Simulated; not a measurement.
A bare Cu wire along [100], 9 atoms a period, stretched and compressed along its axis from its relaxed period of 2.488 Å, atoms relaxed at each length.

The numbers are results of PBE (plane waves to 420 eV, PAW), not measurements. Mesh 1×1×18. No spin polarisation. One-dimensional cell, images about 11 Å apart. An idealised model, cut from the bulk lattice. Only distortions within the start's symmetry and period were free. Buckling under compression is shut out by symmetry and the short period. Energies are free energies at a Fermi–Dirac width of 0.05 eV, from the unstrained cell.

```tsv
strain (%)	energy (meV a period)	axial force (nN)
-3.0	+76	-3.56
-1.5	+17	-1.56
0.0	0	0.00
+1.5	+12	+0.94
+3.0	+37	+1.14
+6.0	+93	+1.47
```

The slope of the force at zero strain is 83 nN.
